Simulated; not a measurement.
A run: Si with a change (Si → Os); PBEsol (PAW, no spin-orbit coupling).

Input:

Input:
```yaml
crystal:
  lattice:
    - [0, 2.750596122, 2.750596122]
    - [2.750596122, 0, 2.750596122]
    - [2.750596122, 2.750596122, 0]
  atoms:
    - { symbol: Os, position: [0, 0, 0] }
    - { symbol: Os, position: [0.25, 0.25, 0.25] }
basis: { ecutwfc: 420, ecutrho_ratio: 4, xc_grid: 2, fft_grid_basis: typed }
kpoints: { mp_grid: { grid: [15, 15, 15] } }
hamiltonian:
  xc: pbesol
  dispersion: none
  pseudopotentials: { kind: paw }
scf: { occupations: { method: fermi_dirac, width: 0.05 }, convergence: { dr2_threshold: 0.0000000002 } }
output: { forces: true, stress: true }
checkpoint: { write: state.ck, write_every: 1000 }
```

Output (explanatory and most iteration lines left out):

```
Pseudopotential: Os, paw, valence charge 16
Crystal: 2 atoms, lattice volume = 41.621 Å³
Basis set: ecut = 420 eV, 869 PW (Γ), exchange–correlation on 54×54×54 points (8 copies of the dense FFT grid, shifted against one another)
Bands: 20, of which v1, the nominal top of the filled ones, is band 16 counted from 1 (15 counted from 0)
Symmetry: 48 space group operations
Space group: Fd-3m (ITA 227), of the structure as read, at distance tolerance 3.5e-5 Å
k-points: 120 of 3375
Functional: x = pbesol(κ = 0.804, μ = 0.12345679012345678), c = pbesol(β = 0.046)
SCF iter   1: F=—  HF=-22499.123497 eV  |F-HF|=—  |Δ(HF+E_count)|=         —  Δρ=8.21e-3  dr2=3.20e-2  ethr=1.77e-3  ⟨swp⟩=5.8  Hψ=10073  notcnv=0
SCF iter   2: F=—  HF=-22499.118940 eV  |F-HF|=—  |Δ(HF+E_count)|=   4.56e-3  Δρ=4.38e-3  dr2=9.51e-3  ethr=9.99e-5  ⟨swp⟩=2.5  Hψ=4190  notcnv=0
SCF 1 converged in 8 iterations: F = -22499.117413 eV  dr2 = 1.01e-11
SCF converged after 8 iterations
Free energy (F): -22499.117413 eV
Internal energy: -22499.104209 eV  (E = F + TS)
E sigma→0 (E₀):  -22499.110811 eV
Entropy (-TS):   -0.013204 eV (-6.602 meV/atom)
Fermi energy:    15.641804 eV
--- Forces (eV/Å), atoms counted from 1 ---
  atom   1  Os     0.00000000    -0.00000000    -0.00000000
  atom   2  Os     0.00000000    -0.00000000     0.00000000
--- Stress (GPa, compression-positive) ---
       -0.000039       0.000000      -0.000000
        0.000000      -0.000039      -0.000000
       -0.000000       0.000000      -0.000039
  P = ⅓ Tr σ = -0.0000 GPa (-0.000 kbar)
```

A substituted structure can be a hypothetical phase: it was relaxed in the symmetry of its start and not tested for stability. No spin polarisation for Os.
